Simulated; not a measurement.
# WS2: element substitutions

Base system: WS₂ in the 2H-MoS2 type structure (space group P6_3/mmc, No. 194; a = 3.154 Å, c = 12.137 Å; layered, stacked along the Cartesian z axis).

Each row replaces one element on all its sites; cell and atoms are relaxed.

Levels (PAW): PBE-D3(BJ) (420 eV, scalar-relativistic without spin-orbit coupling); PBEsol-D3(BJ) (420 eV, without spin-orbit coupling).

The base cell above is that of PBE-D3(BJ); each level relaxes its own structures.

| case | lattice parameter a, PBE-D3(BJ) | lattice parameter a, PBEsol-D3(BJ) |
|---|---|---|
| W → P | 3.117 Å | 3.068 Å |
| S → Ru | 2.745 Å | (withheld) |
| S → Mo | 2.742 Å | (withheld) |

Complete the table.


- S → Ru, lattice parameter a, PBEsol-D3(BJ): 2.717 Å
- S → Mo, lattice parameter a, PBEsol-D3(BJ): 2.719 Å

PBE-D3(BJ) lies above PBEsol-D3(BJ) in every row, by 0.024 Å to 0.049 Å. Near ties aside, they put the cases in the same order.

No phonon test of stability was made. As relaxed here, PS2, Ru2W and Mo2W are hypothetical phases, not in the database extracts checked. The final runs are not spin-polarised. Ru2W and Mo2W changed shape or symmetry markedly on relaxing and may have left the parent's structure type. The program warned that a D3 coordination switch lies within reach, so dispersion energies are less smooth here.
